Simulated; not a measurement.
The parent structure is Si in the diamond structure (space group Fd-3m, No. 227; a = 5.470 Å). Axes: x, y, z lie along the cube axes.

Level of theory: PBE (PAW; 420 eV plane waves; no spin-orbit coupling).

One thing is altered: a pure shear with ε_xy = ε_yx = 0.0200; the atoms relax in the strained cell.

Problem. Predict the stress tensor and what it implies for the stiffness.

Solution. Stress of the strained cell less that of the base (GPa, compression positive):
```
   0.07   -2.96    0.00
  -2.96    0.07    0.00
   0.00    0.00   -0.04
```

Then −Δσ/γ with γ = 2ε = 0.0400 gives secant stiffness values (nonlinear terms included at this strain): C66 ≈ 74 GPa.

As a check, the harmonic strain energy −½ V₀ Δσ:ε is 7.6 meV/atom; the computed energy rise is 7.6 meV/atom.

No phonon test of stability was made.
